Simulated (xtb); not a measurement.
xtb 6.7.1, GFN2-xTB: Co(acac)2 (CC1=CC(C)=[O]->[Co]2([O]1)[O]C(C)=CC(C)=[O]->2), charge 0, multiplicity 4, 29 atoms. The geometry is a generated start, not checked to be a minimum at this level.

```yaml
method: GFN2-xTB
"--acc": 1 (default)
"--etemp (K)": 300 (default)
detailed input (--input): "none: ANC optimiser, Lindh (1995) Hessian, microcycle=20, maxdispl=1.0, hlow=0.01 (default)"
basis_functions: 80
valence_electrons: 87
```

```xyz
29

Co     0.0025    -0.0385    -0.0010
C      3.6807    -2.0932    -0.7424
C      2.7427    -0.9571    -0.3996
C      3.2950     0.2982    -0.1273
C      2.5345     1.4263     0.1990
C      3.2629     2.7245     0.4685
O      1.2775     1.4599     0.2898
O      1.5108    -1.2333    -0.3851
H      4.7173    -1.7740    -0.7383
H      3.5435    -2.8971    -0.0218
H      3.4219    -2.4845    -1.7240
H      4.3663     0.4005    -0.1730
H      3.0043     3.0775     1.4646
H      4.3381     2.6054     0.3902
H      2.9256     3.4750    -0.2432
C     -3.6144     0.3013    -2.2774
C     -2.7070     0.0627    -1.0903
C     -3.2951    -0.2882     0.1296
C     -2.5690    -0.5400     1.2976
C     -3.3310    -0.9202     2.5477
O     -1.3130    -0.4793     1.4052
O     -1.4699     0.1991    -1.2940
H     -4.6559     0.1427    -2.0225
H     -3.4753     1.3202    -2.6324
H     -3.3278    -0.3696    -3.0843
H     -4.3686    -0.3711     0.1694
H     -3.1009    -0.2065     3.3361
H     -4.4015    -0.9417     2.3757
H     -2.9943    -1.8990     2.8831
```

Charge 0 and multiplicity 4 are set for this test and not shown to be the ground state. GFN-xTB has no spin term: --uhf 3 sets the occupations alone.

The structure is relaxed from this start with --opt LEVEL for the levels crude, sloppy, loose, lax, normal, tight, vtight, extreme, once each. Up to the end of the extreme run atoms move by at most 0.94 Å along an axis.

Choose the cheapest level whose final energy lies within 20 meV of that of extreme.

vtight: 80 cycles against 89, ending 0.023 meV above.

```
level    cycles  energy above the extreme run (meV)  gradient norm (eV/Å)
-------  ------  ----------------------------------  --------------------
crude         1                                  49                  0.12
sloppy        1                                  49                  0.12
loose         1                                  49                  0.12
lax           1                                  49                  0.12
normal        5                                  48                 0.019
tight         6                                  48                 0.013
vtight       80                               0.023                0.0015
extreme      89                                   —                0.0024
```
